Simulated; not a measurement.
# Habitual settings against a tight run: TiO2 (Pbca, 24 atoms in the cell)

Self-consistent single point.

```xyz
24
Lattice="5.0328 0.0000 0.0000 0.0000 8.9864 0.0000 0.0000 0.0000 5.3357" Properties=species:S:1:pos:R:3 pbc="T T T"
Ti     0.6941     3.3342     2.1481
Ti     4.3387     5.6522     3.1877
Ti     1.8223     5.6522     4.8159
Ti     3.2104     3.3342     0.5198
Ti     3.2104     1.1590     3.1877
Ti     1.8223     7.8274     2.1481
Ti     4.3387     7.8274     0.5198
Ti     0.6941     1.1590     4.8159
O      2.3388     2.4237     2.0809
O      2.6940     6.5627     3.2549
O      0.1776     6.5627     4.7488
O      4.8551     2.4237     0.5870
O      4.8551     2.0695     3.2549
O      0.1776     6.9169     2.0809
O      2.6940     6.9169     0.5870
O      2.3388     2.0695     4.7488
O      4.1099     0.0942     4.5417
O      0.9229     8.8922     0.7940
O      3.4392     8.8922     1.8739
O      1.5935     0.0942     3.4619
O      1.5935     4.3990     0.7940
O      3.4392     4.5874     4.5417
O      0.9229     4.5874     3.4619
O      4.1099     4.3990     1.8739
```

Computed with PBEsol, default PAW files made with PBE (plane waves).

Base settings: basis.ecutwfc = 420 eV; kpoints.mp_grid.grid = 5 3 5; hamiltonian.xc = pbesol; hamiltonian.pseudopotentials = {kind: paw} (the program's default PAW files); scf.occupations.method = fixed.

Tight run (finer mesh or higher cutoff; not a proven limit): basis.ecutwfc: 420 eV → 590 eV; kpoints.mp_grid.grid: 5 3 5 → 7 5 7; scf.convergence.dr2_threshold: default (1e-07 eV) → 1e-09 eV. It gave top of the valence band (on the code's own zero) 9.10 eV; gap on the k-point mesh 2.43 eV; pressure 14.91 GPa; largest force (vector length) 0.428 eV/Å.

Quick runs, as changes from the base:
- A: the base itself
- B: basis.ecutwfc: 420 eV → 210 eV; kpoints.mp_grid.grid: 5 3 5 → 2 2 2; hamiltonian.xc: pbesol → lda; scf.occupations.method: fixed → methfessel_paxton; scf.occupations.width: default → 0.5 eV [LDA (PW92)]
- C: basis.ecutwfc: 420 eV → 250 eV; kpoints.mp_grid.grid: 5 3 5 → 1 1 1
- D: basis.ecutwfc: 420 eV → 210 eV; kpoints.mp_grid.grid: 5 3 5 → 4 4 4; scf.occupations.method: fixed → fermi_dirac; scf.occupations.width: default → 0.5 eV
- E: basis.ecutwfc: 420 eV → 295 eV; kpoints.mp_grid.grid: 5 3 5 → 4 4 4

Energies are extrapolated to zero smearing width, which holds to low order in the width alone.

Dashes: energy of B, another energy zero.

Gaps are read on each run's own mesh, which may miss the band edges.

† marks runs with another functional, U, potentials or spin treatment: their distance from the tight run is not a convergence error alone.

The count of work is k-points × plane waves × bands × iterations; it is no time. 

Pressures in the table are the program's without its Pulay estimate, at a fixed set of plane waves; the tight run's value above holds the estimate.

The starting cell comes from a database of computed structures (which also holds hypothetical and non-ambient phases and stackings), without a prior relaxation at this level. Its lattice was rescaled by a random factor within 2.5 % of one. In the base run, with a pressure of about 15 GPa the cell is away from its equilibrium volume at this level.

| run | energy less tight (meV/atom) | pressure less tight (GPa) | largest miss in a force vector (eV/Å) | gap on the mesh less tight (eV) | count of work / tight |
|---|---|---|---|---|---|
| A | 4.4 | -0.78 | 0.002 | 0.000 | 0.18 |
| B† | – | -273.12 | 1.277 | 0.016 | 0.033 |
| C | 1588.6 | -110.18 | 0.716 | -0.050 | 0.0052 |
| D | 4477.9 | -259.36 | 1.271 | 0.061 | 0.13 |
| E | 423.0 | -42.17 | 0.147 | -0.032 | 0.16 |

Among the runs at the tight run's level, the energy misses run from 4.4 to 4477.9 meV/atom.

Left out of this page: 1 run of the series outside the window shown, repeating another row's setting, or not comparable.

Keys are those of the program.
